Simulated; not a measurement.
Start of a relaxation of (SrO)3/(BaO)11 rock salt (001) superlattice on SrO:

```yaml
crystal:
  lattice:
    - [3.67359, 0.00000, 0.00000]
    - [0.00000, 3.67359, 0.00000]
    - [0.00000, 0.00000, 40.19674]
  atoms:
    - { symbol: Sr, position: [0.00000, 0.00000, 0.00000] }
    - { symbol: O, position: [0.50000, 0.50000, 0.00000] }
    - { symbol: Sr, position: [0.50000, 0.50000, 0.06462] }
    - { symbol: O, position: [0.00000, 0.00000, 0.06462] }
    - { symbol: Sr, position: [0.00000, 0.00000, 0.12925] }
    - { symbol: O, position: [0.50000, 0.50000, 0.12925] }
    - { symbol: Ba, position: [0.50000, 0.50000, 0.19820] }
    - { symbol: O, position: [0.00000, 0.00000, 0.19820] }
    - { symbol: Ba, position: [0.00000, 0.00000, 0.27148] }
    - { symbol: O, position: [0.50000, 0.50000, 0.27148] }
    - { symbol: Ba, position: [0.50000, 0.50000, 0.34477] }
    - { symbol: O, position: [0.00000, 0.00000, 0.34477] }
    - { symbol: Ba, position: [0.00000, 0.00000, 0.41805] }
    - { symbol: O, position: [0.50000, 0.50000, 0.41805] }
    - { symbol: Ba, position: [0.50000, 0.50000, 0.49134] }
    - { symbol: O, position: [0.00000, 0.00000, 0.49134] }
    - { symbol: Ba, position: [0.00000, 0.00000, 0.56462] }
    - { symbol: O, position: [0.50000, 0.50000, 0.56462] }
    - { symbol: Ba, position: [0.50000, 0.50000, 0.63791] }
    - { symbol: O, position: [0.00000, 0.00000, 0.63791] }
    - { symbol: Ba, position: [0.00000, 0.00000, 0.71119] }
    - { symbol: O, position: [0.50000, 0.50000, 0.71119] }
    - { symbol: Ba, position: [0.50000, 0.50000, 0.78448] }
    - { symbol: O, position: [0.00000, 0.00000, 0.78448] }
    - { symbol: Ba, position: [0.00000, 0.00000, 0.85776] }
    - { symbol: O, position: [0.50000, 0.50000, 0.85776] }
    - { symbol: Ba, position: [0.50000, 0.50000, 0.93105] }
    - { symbol: O, position: [0.00000, 0.00000, 0.93105] }
```

All values below come from PBE (plane waves to 420 eV, PAW). Scalar-relativistic, without spin–orbit coupling. Its k-point mesh 7×7×1, Fermi–Dirac width 0.01 eV.

Held fixed: cell quantities a, b, angles; free forces relaxed under 0.02 eV/Å.

Task: What does it relax into, and how much energy is released?

Result: The energy falls by 0.122 eV, and the end has space group P4/mmm, which the start had and the run cannot lower.

```yaml
crystal:
  lattice:
    - [3.67359, 0.00000, 0.00000]
    - [0.00000, 3.67359, 0.00000]
    - [0.00000, 0.00000, 40.72353]
  atoms:
    - { symbol: Sr, position: [0.00000, 0.00000, 0.00093] }
    - { symbol: O, position: [0.50000, 0.50000, 0.00082] }
    - { symbol: Sr, position: [0.50000, 0.50000, 0.06462] }
    - { symbol: O, position: [0.00000, 0.00000, 0.06462] }
    - { symbol: Sr, position: [0.00000, 0.00000, 0.12831] }
    - { symbol: O, position: [0.50000, 0.50000, 0.12842] }
    - { symbol: Ba, position: [0.50000, 0.50000, 0.19619] }
    - { symbol: O, position: [0.00000, 0.00000, 0.19177] }
    - { symbol: Ba, position: [0.00000, 0.00000, 0.27164] }
    - { symbol: O, position: [0.50000, 0.50000, 0.27638] }
    - { symbol: Ba, position: [0.50000, 0.50000, 0.34369] }
    - { symbol: O, position: [0.00000, 0.00000, 0.33913] }
    - { symbol: Ba, position: [0.00000, 0.00000, 0.41872] }
    - { symbol: O, position: [0.50000, 0.50000, 0.42238] }
    - { symbol: Ba, position: [0.50000, 0.50000, 0.49102] }
    - { symbol: O, position: [0.00000, 0.00000, 0.48835] }
    - { symbol: Ba, position: [0.00000, 0.00000, 0.56462] }
    - { symbol: O, position: [0.50000, 0.50000, 0.56462] }
    - { symbol: Ba, position: [0.50000, 0.50000, 0.63822] }
    - { symbol: O, position: [0.00000, 0.00000, 0.64090] }
    - { symbol: Ba, position: [0.00000, 0.00000, 0.71052] }
    - { symbol: O, position: [0.50000, 0.50000, 0.70687] }
    - { symbol: Ba, position: [0.50000, 0.50000, 0.78556] }
    - { symbol: O, position: [0.00000, 0.00000, 0.79012] }
    - { symbol: Ba, position: [0.00000, 0.00000, 0.85761] }
    - { symbol: O, position: [0.50000, 0.50000, 0.85287] }
    - { symbol: Ba, position: [0.50000, 0.50000, 0.93306] }
    - { symbol: O, position: [0.00000, 0.00000, 0.93748] }
```
